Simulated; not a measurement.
(Al,Ga)P: Al₃GaP₄

A 32-atom cell of (Al,Ga)P started in the zinc blende structure, site fractions Al 0.750, Ga 0.250, short-range order -0.06 in the first shell of the mixed sites (0 is random, a negative value favours unlike neighbours), space group P1 at the end.

The mixing enthalpy is taken against the end members in the zinc blende type, relaxed in the same cell and mesh.

Computed with PBE (plane waves to 420 eV, PAW). Scalar-relativistic, without spin–orbit coupling; PBE gaps are too small against experiment. Its k-point mesh 3×3×3, Fermi–Dirac width 0.01 eV.

* **volume per atom**: 20.89 Å³
* **Al–P bonds**: 2.384 Å on average, from 2.382 to 2.386 (48)
* **Ga–P bonds**: 2.388 Å on average, from 2.386 to 2.390 (16)
* **mixing enthalpy per site of the mixed sublattice**: 4 meV
* **departure of the mean lattice parameter from Vegard's line**: under 0.15 %, inside the noise of the relaxations
* **PBE gap over the mesh and listed points off it**: 1.65 eV

```yaml
crystal:
  lattice:
    - [-5.50790, 5.50805, 5.50840]
    - [5.50789, -5.50783, 5.50817]
    - [5.50807, 5.50799, -5.50818]
  atoms:
    - { symbol: Ga, position: [0.00006, 0.24995, 0.75004] }
    - { symbol: Al, position: [0.00002, 0.50014, 0.50007] }
    - { symbol: Ga, position: [0.99988, 0.74990, 0.24999] }
    - { symbol: Al, position: [0.24999, 0.99996, 0.74983] }
    - { symbol: Al, position: [0.99991, 0.00001, 0.00013] }
    - { symbol: Al, position: [0.24997, 0.24993, 0.50005] }
    - { symbol: Al, position: [0.25007, 0.49991, 0.25005] }
    - { symbol: Al, position: [0.50004, 0.75000, 0.75006] }
    - { symbol: Al, position: [0.25002, 0.75006, 0.99993] }
    - { symbol: Al, position: [0.50008, 0.99992, 0.49990] }
    - { symbol: Al, position: [0.49994, 0.25006, 0.24998] }
    - { symbol: Al, position: [0.75002, 0.50001, 0.75009] }
    - { symbol: Ga, position: [0.50001, 0.50001, 0.00007] }
    - { symbol: Ga, position: [0.75008, 0.75001, 0.49995] }
    - { symbol: Al, position: [0.74996, 0.00027, 0.25003] }
    - { symbol: Al, position: [0.75003, 0.25007, 0.99997] }
    - { symbol: P, position: [0.25005, 0.50046, 0.00051] }
    - { symbol: P, position: [0.24996, 0.75003, 0.74994] }
    - { symbol: P, position: [0.25041, 0.00035, 0.50037] }
    - { symbol: P, position: [0.49993, 0.24959, 0.99988] }
    - { symbol: P, position: [0.24994, 0.24997, 0.25001] }
    - { symbol: P, position: [0.50003, 0.49993, 0.74966] }
    - { symbol: P, position: [0.49964, 0.74992, 0.49990] }
    - { symbol: P, position: [0.74999, 0.00002, 0.00003] }
    - { symbol: P, position: [0.49998, 0.99995, 0.24997] }
    - { symbol: P, position: [0.74960, 0.25000, 0.74997] }
    - { symbol: P, position: [0.75002, 0.49965, 0.50008] }
    - { symbol: P, position: [0.99994, 0.74991, 0.99954] }
    - { symbol: P, position: [0.74994, 0.75052, 0.25000] }
    - { symbol: P, position: [0.00045, 0.99992, 0.75041] }
    - { symbol: P, position: [0.00000, 0.25000, 0.49963] }
    - { symbol: P, position: [0.00004, 0.49956, 0.24997] }
```
